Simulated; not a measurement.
# By hand: surface energy of the PbI2(0001) slab, the mean of its two faces

This concerns the surface energy of the PbI2(0001) slab, the mean of its two faces. Reaction: 2 PbI2 (CdI2 type) → cell A.

A: a slab of PbI2 (CdI2 type, P-3m1) cut along (0001), 6 atoms, hexagonal cell of 4.56 Å (18.0 Å²), symmetry P-3m1, 10.8 Å thick under 16 Å of vacuum, in-plane vectors held at the crystal's; planes from bottom to top: (I | Pb | I) × 2, in two layers with no bond between them; all atoms within 0.5 Å of the crystal's sites, so no reconstruction; spin state with PBE: run without spin.

Setting: static, neutral cells (PAW) whose structures rest at the PBE+D3(BJ) level. The program runs with its default PAW set. Other levels take these structures. The lattices are those relaxed with PBE+D3(BJ), so at other levels the solids can be strained, which adds to the spread. The runs are scalar-relativistic, without spin-orbit coupling.

Total energies of the cells in eV, at zero smearing width. They compare only within one column; the weights balance every element.

```json
[
 {"cell": "A: PbI2(0001) slab", "atoms": "6", "weight": "+1", "r2SCAN+D4": "-53958.89701", "LDA": "-52631.43495"},
 {"cell": "PbI2 (CdI2 type)", "atoms": "3", "weight": "−2", "r2SCAN+D4": "-26979.52629", "LDA": "-26315.79386"}
]
```

r2SCAN+D4: (-53958.89701) − 2 × (-26979.52629) = 0.1556 eV; dividing by 2 × 17.986 Å² and converting at 16.022 J/m² per eV/Å² gives 0.07 J/m².

LDA: (-52631.43495) − 2 × (-26315.79386) = 0.1528 eV; dividing by 2 × 17.986 Å² and converting at 16.022 J/m² per eV/Å² gives 0.07 J/m².
